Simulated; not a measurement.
# Input and output of a self-consistent single point for K2S (Fm-3m, 3 atoms in the cell) (unnamed code)

Computed with HSE06, default PAW files made with PBE (plane waves; the unnamed code).

Input as run:

Unnamed-code input:
```yaml
crystal:
  lattice:
    - [0.000000, 3.655414, 3.655414]
    - [3.655414, 0.000000, 3.655414]
    - [3.655414, 3.655414, 0.000000]
  atoms:
    - { symbol: K, position: [0.750000, 0.750000, 0.750000] }
    - { symbol: K, position: [0.250000, 0.250000, 0.250000] }
    - { symbol: S, position: [0.000000, 0.000000, 0.000000] }
basis:
  ecutwfc: 30.9 Ry
kpoints:
  mp_grid: { grid: [4, 4, 4] }
hamiltonian:
  xc: hse06
  pseudopotentials: { kind: paw }
scf:
  occupations: { method: fixed }
output:
  forces: true
  eigenvalues: true
  stress: true
```

The program printed (abridged):

```
WARN output.stress: scf.convergence.dr2_threshold = 1e-7 eV (the SCF's general default) is looser than the 3e-10 eV advised for a printed stress (1e-10 eV for …
WARN output.stress: scf.exx.energy_threshold = 1e-6 eV is looser than the 3e-8 eV advised for a stress under a hybrid functional (1e-8 eV for each atom of the …
WARN dft: RAYON_NUM_THREADS=1 ignored (pool sized by the plan → 1); use --threads N
Pseudopotentials: kind: paw
Pseudopotential: K, paw, valence charge 9
Pseudopotential: S, paw, valence charge 6
davidson cushion auto → on  (no smearing: the cushion is to keep the highest requested band from converging to the state above it …
Crystal: 3 atoms, lattice volume = 97.688 Å³
Basis set: ecut = 420.4159175005146 eV, 1917 PW (Γ), exchange–correlation on 72×72×72 points (8 copies of the dense FFT grid, shifted against one another)
Bands: 16, of which v1, the nominal top of the filled ones, is band 12 counted from 1 (11 counted from 0)
Symmetry: 48 space group operations
Space group: Fm-3m (ITA 225), of the structure as read, at distance tolerance 4.6e-5 Å
k-points: 8 of 64
PAW frozen core: K, regenerated for the run's functional, and the local potential with it
PAW frozen core: S, regenerated for the run's functional, and the local potential with it
Initial density: superposition of atomic densities (neutral atoms: chi_scale 0, normalization atom), corrected by the library's trained network
Initial wavefunctions: pseudopotential atomic-orbital guess
Eigensolver: davidson
Functional: x = pbe(κ = 0.804, μ = 0.2195149727645171), c = pbe(β = 0.06672455060314922), warm-up for x = pbe(κ = 0.804, μ = 0.2195149727645171) + 0.25 (exact − pbe) at short range (hse, ω = 0.20786987370883472 Å⁻¹), c = pbe(β = [...]
   [... inner SCF lines left out ...]
SCF 1 stopped early in 2 iterations: F = -3980.833865 eV  dr2 = 3.12e-5
Functional: x = pbe(κ = 0.804, μ = 0.2195149727645171) + 0.25 (exact − pbe) at short range (hse, ω = 0.20786987370883472 Å⁻¹), c = pbe(β = 0.06672455060314922); HSE06 as pw.x's `hse` composes it (authors' and Libxc's form: `xc: wpbeh`)
Exchange kernel: α = 0.2500, screened, ω = 0.2079 Å⁻¹, Wigner–Seitz truncation, v(0) = 1044.9173 eV·Å³, q-mesh 4×4×4, nearest image of the exchange supercell L = 20.68 Å, pair-density grid 20×20×20, without the augmentation charges, whose exchange [...]
SCF 2 stopped early in 6 iterations: F = -3983.268045 eV  dr2 = 4.95e-7
hybrid outer 1: dexx = +3.923e-3 eV, tail = 6.49e-6 eV
Exchange kernel: α = 0.2500, screened, ω = 0.2079 Å⁻¹, Wigner–Seitz truncation, v(0) = 1044.9173 eV·Å³, q-mesh 4×4×4, nearest image of the exchange supercell L = 20.68 Å, pair-density grid 20×20×20, without the augmentation charges, whose exchange [...]
SCF 3 converged in 3 iterations: F = -3983.268081 eV  dr2 = 3.34e-9
hybrid outer 2: dexx = +9.849e-8 eV, tail = 1.13e-8 eV, Δε = 1.73e-3 eV (about 7.32e-5 eV left of the loop's levels)
hybrid SCF converged: 2 outer / 9 inner (+2 warm-up), last move |dexx| = 9.85e-8 eV, tail = 1.13e-8 eV
Stability not checked (fock_operator)
Free energy (F): -3983.268081 eV
Frozen-core exchange: fock
Harris-Foulkes:  -3983.268081 eV  (|F-HF|=1.01e-9)
Internal energy: -3983.268081 eV  (E = F + TS)
E sigma→0 (E₀):  -3983.268081 eV
Fermi energy:    2.167112 eV
--- Per-component energies (eV) ---
  E_band       = -259.638423
  E_kinetic    = 616.914840
  E_local      = -1351.065394  (includes V_loc(G=0)·N_el)
  E_nonlocal   = 53.659607
  E_hartree    = 471.505769
  E_xc         = -295.232544
  E_vxc        = -333.381353  (∫ρ·V_xc dr)
  E_exx        = -59.452437  (= α·E_x^exact, valence–valence)
  E_paw        = -2180.759079  (= ΣΔE_a)
  E_vpaw       = -69.871858  (= ΣTr[D̂ρ^β])
  E_aug_tail   = -0.000005  (compensation charges beyond the density's cutoff)
  E_ewald      = -1238.463238
  E_core_change = -0.375603  (= ΣΔE_core)
  E_smearing   = -0.000000  (= −TS)
  E_closure    = 0.000003  (closes the sum)
  Σ components = -3983.268081   (vs F -3983.268081, Δ=4.55e-13)
--- Forces (eV/Å), atoms counted from 1 ---
  atom   1  K     -0.00000000    -0.00000000     0.00000000
   [... zero for the other atoms too ...]
  max |Σ_I F_I| component: 1.85e-17 eV/Å
--- Stress (GPa, compression-positive) ---
        0.984816      -0.000000       0.000000
       -0.000000       0.984816      -0.000000
        0.000000       0.000000       0.984816
  P = ⅓ Tr σ = 0.9848 GPa (9.848 kbar)
  The stress holds the Pulay correction. Without it, at fixed plane waves, as pw.x and ABINIT print it: P = 0.9785 GPa
--- Band table (eV; the first three rows and the last of 8) ---
  k-point 0: bands = ["-29.3068", "-29.2073", "-11.5592", "-11.5592", "-11.5592", "-11.2889", "-11.2889", "-11.2889", "-8.4743", "1.9407", "1.9407", "1.9407", "5.5866", "8.8799", "8.8799", "11.0739"]
  k-point 1: bands = ["-29.2915", "-29.2212", "-11.5555", "-11.5252", "-11.5252", "-11.3970", "-11.3336", "-11.3336", "-8.3303", "1.6566", "2.0134", "2.0134", "6.6824", "8.9697", "8.9697", "9.9444"]
  k-point 2: bands = ["-29.2557", "-29.2556", "-11.5860", "-11.4594", "-11.4428", "-11.4428", "-11.4267", "-11.4267", "-8.2009", "1.5085", "2.0871", "2.0871", "7.9811", "8.4341", "9.1914", "9.1914"]
  k-point 7: bands = ["-29.2551", "-29.2551", "-11.8062", "-11.6683", "-11.4454", "-11.4454", "-11.2282", "-11.2255", "-8.1392", "1.7558", "1.7558", "2.1519", "6.8672", "9.2368", "9.2368", "10.1407"]
```

The run converged, with 11 iterations in all over 3 SCF loops.

The starting cell comes from a database of computed structures (which also holds hypothetical and non-ambient phases and stackings), without a prior relaxation at this level. Its lattice was rescaled by a random factor within 2.5 % of one. The unnamed code's pressure includes its estimate of the finite-basis (Pulay) stress.

Cost on one core of a shared machine: roughly 40 s.
